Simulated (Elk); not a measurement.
# Elk on AgCl (I4mm, 2 atoms in the cell)

A self-consistent loop that failed, and attempts to fix it. Method: DFT, PBE, all-electron FP-LAPW, Elk's shipped species files, APW+lo basis with extra local orbitals.

Input as run:

```
tasks
  0

xctype
  20

rgkmax
  8.0

gmaxvr
  14.0

nxlo
  2

lorbcnd
  .true.

lmaxi
  2

stype
  3

swidth
  0.000734986

avec
    0.0000000000    5.2177700459    5.2177700459
    5.2177700459    0.0000000000    5.2177700459
    5.2177700459    5.2177700459    0.0000000000

sppath
  'species/'

atoms
  2   : nspecies
  'Ag.in'   : spfname
  1   : natoms; atposl, bfcmt below
  0.0090540000  0.0090540000  -0.0090540000    0.0 0.0 0.0
  'Cl.in'   : spfname
  1   : natoms; atposl, bfcmt below
  0.5000000000  0.5000000000  0.5000000000    0.0 0.0 0.0

ngridk
  3 3 3
```

Output, abridged:

```
│ Self-consistent loop started │
│ Loop number : 1 │
 total energy                :     -5784.00674453
│ Loop number : 2 │
 total energy                :     -5784.05119085
RMS change in Kohn-Sham potential (target) :   0.2988007406     (  0.1000000000E-05)
Absolute change in total energy (target)   :   0.4444631851E-01 (  0.1000000000E-03)
│ Loop number : 3 │
 total energy                :     -5783.62389123
RMS change in Kohn-Sham potential (target) :   0.2841111061     (  0.1000000000E-05)
Absolute change in total energy (target)   :   0.4161880420     (  0.1000000000E-03)
│ Loop number : 4 │
 total energy                :     -5780.89694399
RMS change in Kohn-Sham potential (target) :   0.1244369861     (  0.1000000000E-05)
   [... lines left out ...]
│ Loop number : 197 │
 total energy                :     -5795.73020610
RMS change in Kohn-Sham potential (target) :   0.2927351006     (  0.1000000000E-05)
Absolute change in total energy (target)   :    13.38591077     (  0.1000000000E-03)
│ Loop number : 198 │
 total energy                :     -5781.40959194
RMS change in Kohn-Sham potential (target) :   0.3341828392E-01 (  0.1000000000E-05)
Absolute change in total energy (target)   :    10.97413646     (  0.1000000000E-03)
│ Loop number : 199 │
 total energy                :     -5780.83668860
RMS change in Kohn-Sham potential (target) :   0.2532655567E-01 (  0.1000000000E-05)
Absolute change in total energy (target)   :    3.316437461     (  0.1000000000E-03)
│ Loop number : 200 │
Reached self-consistent loops maximum

Energies :
 Fermi                       :     0.124569239715
 total energy                :     -5753.91186364

Density of states at Fermi energy :   0.1361099078E-06
 (states/Hartree/unit cell)

Estimated indirect band gap :   0.4751663755E-01
 from k-point      3 to k-point      1
Estimated direct band gap   :   0.1148548398
 at k-point      1

Charges :
 core                        :    38.00000000
 valence                     :    26.00000000
 interstitial                :    2.731434411
 muffin-tins (core leakage)
  species :    1 (Ag)
   atom    1                 :    45.63799979     (  0.1252196569E-08)
  species :    2 (Cl)
   atom    1                 :    15.63056580     (  0.1523626938E-04)
 total in muffin-tins        :    61.26856559
 total calculated charge     :    63.99847407
 total charge                :    64.00000000
 error                       :   0.1525930763E-02

│ Self-consistent loop stopped │
```

Problem. Which changes of the settings fix it?

Solution. This is not unique; one that fits is Convergence came with: rmtscf: default → 0.9; rmtall: default → 1.6 bohr. Both shrink the muffin-tin spheres. The converged runs differ by 221.6 meV/atom, but this doesn't show different electronic states: at fixed rgkmax, smaller spheres also raise the plane-wave cutoff (to 3.70 and 5.0 1/bohr, from 3.33), so the basis sets differ.

```csv
change,ending,iterations,energy (eV/atom),net moment (μB/atom)
broydpm: default → 0.02 0.15,not converged,200,–,–
mixtype: default → 1; beta0: default → 0.1,not converged,200,–,–
rmtscf: default → 0.9,converged,16,-78626.8819,–
rmtall: default → 1.6 bohr,converged,14,-78626.6603,–
swidth: 0.000734986 Ha → 0.00734986 Ha,not converged,200,–,–
```

The starting cell has typed, rounded lattice constants, without a prior relaxation at this level. Its lattice was rescaled by up to half a per cent. One atom was moved a little off its site on purpose.
